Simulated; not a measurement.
# Habitual settings against a tight run: Te2Ru (Pnnm, 6 atoms in the cell)

Self-consistent single point.

```yaml
crystal:
  lattice:
    - [5.20827, 0.00000, 0.00000]
    - [0.00000, 6.28942, 0.00000]
    - [0.00000, 0.00000, 3.94841]
  atoms:
    - { symbol: Te, position: [0.21981, 0.36691, 0.00000] }
    - { symbol: Te, position: [0.78019, 0.63309, 0.00000] }
    - { symbol: Te, position: [0.71981, 0.13309, 0.50000] }
    - { symbol: Te, position: [0.28019, 0.86691, 0.50000] }
    - { symbol: Ru, position: [0.00000, 0.00000, 0.00000] }
    - { symbol: Ru, position: [0.50000, 0.50000, 0.50000] }
```

Level of theory: LDA (PW92), PAW files made with PBE (plane waves).

Base settings: basis.ecutwfc = 420 eV; kpoints.mp_grid.grid = 5 4 6; hamiltonian.xc = lda; hamiltonian.pseudopotentials = {kind: paw} (the program's default PAW files); scf.occupations.method = fermi_dirac; scf.occupations.width = 0.01 eV.

Tight run (finer mesh or higher cutoff; not a proven limit): basis.ecutwfc: 420 eV → 590 eV; kpoints.mp_grid.grid: 5 4 6 → 7 6 9; scf.convergence.dr2_threshold: default (1e-07 eV) → 1e-09 eV. It gave top of the valence band (on the code's own zero) 14.94 eV; gap on the k-point mesh 0.40 eV; pressure 3.46 GPa; largest force (vector length) 0.112 eV/Å.

Quick runs, as changes from the base:
- A: the base itself
- B: basis.ecutwfc: 420 eV → 335 eV; kpoints.mp_grid.grid: 5 4 6 → 2 2 2; scf.occupations.method: fermi_dirac → methfessel_paxton; scf.occupations.width: 0.01 eV → 0.272 eV; kpoints.mp_grid.shift: default → 0.5 0.5 0.5
- C: basis.ecutwfc: 420 eV → 295 eV; kpoints.mp_grid.grid: 5 4 6 → 4 4 4; scf.occupations.method: fermi_dirac → gaussian; scf.occupations.width: 0.01 eV → 0.136 eV; kpoints.mp_grid.shift: default → 0.5 0.5 0.5
- D: kpoints.mp_grid.grid: 5 4 6 → 4 4 4; hamiltonian.xc: lda → pbesol [PBEsol]

Dashes: gap of B, left out as unsure on this mesh or at this smearing; energy of D, another energy zero.

Gaps are read on each run's own mesh, which may miss the band edges.

† marks runs with another functional, U, potentials or spin treatment: their distance from the tight run is not a convergence error alone.

The count of work is k-points × plane waves × bands × iterations; it is no time. 

Pressures in the table are the program's without its Pulay estimate, at a fixed set of plane waves; the tight run's value above holds the estimate.

The starting cell comes from a database of computed structures (which also holds hypothetical and non-ambient phases and stackings), without a prior relaxation at this level. Its lattice was rescaled by a random factor within 2.5 % of one. Spin-orbit coupling is off. In the base run, with a pressure of about 3 GPa the cell is away from its equilibrium volume at this level.

```
run  energy less tight (meV/atom)  pressure less tight (GPa)  largest miss in a force vector (eV/Å)  gap on the mesh less tight (eV)  count of work / tight
---  ----------------------------  -------------------------  -------------------------------------  -------------------------------  ---------------------
A                             2.5                      -0.08                                  0.001                           -0.060                   0.22
B                            16.6                      -0.69                                  0.112                                –                 0.0043
C                           116.8                      -7.19                                  0.015                            0.373                  0.028
D†                              –                       2.38                                  0.048                            0.081                   0.16
```

The base run finds a smaller gap than the tight one, whose mesh may miss a band edge.

Among the runs at the tight run's level, the energy misses run from 2.5 to 116.8 meV/atom.

Left out of this page: 2 runs of the series outside the window shown, repeating another row's setting, or not comparable; 2 runs of the series with a known weakness of the program.

Keys are those of the program.
